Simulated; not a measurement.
# ZnS, thickness series

The parent structure is ZnS in the zinc blende structure (space group F-43m, No. 216; a = 5.3891 Å). Axes: x, y, z lie along the cube axes.

Free-standing slabs (2 atom(s) a layer) normal to [110] with 15 Å of vacuum; in-plane cell held at bulk, atoms relaxed. The single layer consists of separate zigzag Zn–S chains, in which each atom has only two neighbours.

Level of theory: r2SCAN (plane waves to 500 eV, PAW, without spin-orbit coupling).

Candidates:
(a) 4 layers
(b) 1 layer
(c) 6 layers

For the base:

The band gap comes out as 2.70 eV.

Order them by band gap, lowest first.

(b) 1 layer (2.86 eV), (c) 6 layers (2.91 eV), (a) 4 layers (3.01 eV)

Whether these cells are dynamically stable was not tested.

The program is an electronic-structure code.
